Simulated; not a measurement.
The starting structures come from a database of crystals and need not be the phases stable at ambient conditions.

 Where the default PAW files enter, the runs use the earlier of the program's two default sets.

## Evanescent states of K2PdBr4 (P4/mmm, not sure to be the ambient phase, 7 atoms a cell, 34.2 Å³ an atom) along the normal of (100)

Level of theory: PBEsol (plane waves, PAW).

The gap is the functional's own, uncorrected, and κ follows it; spin-orbit coupling is left out. Mid-gap values are interpolated between the computed energies.

Energies count from the valence-band top; κ is the least over a 8×4 mesh across the current.

```
E (eV)  κ (1/Å)  where
------  -------  -----
0.04      0.184      Γ
0.10      0.273  off Γ
0.17      0.291  off Γ
0.24      0.302      Γ
0.32        [?]  off Γ
0.39        [?]  off Γ
0.46        [?]  off Γ
0.53        [?]  off Γ
0.59        [?]  off Γ
0.67        [?]  off Γ
0.73        [?]  off Γ
0.81        [?]  off Γ
0.88      0.180  off Γ
0.94      0.155  off Γ
1.01      0.123  off Γ
1.08      0.075  off Γ
```

Task: Some entries are withheld; supply them.

Result: 
- 0.32, κ (1/Å): 0.298
- 0.39, κ (1/Å): 0.287
- 0.46, κ (1/Å): 0.276
- 0.53, κ (1/Å): 0.263
- 0.59, κ (1/Å): 0.250
- 0.67, κ (1/Å): 0.235
- 0.73, κ (1/Å): 0.219
- 0.81, κ (1/Å): 0.201
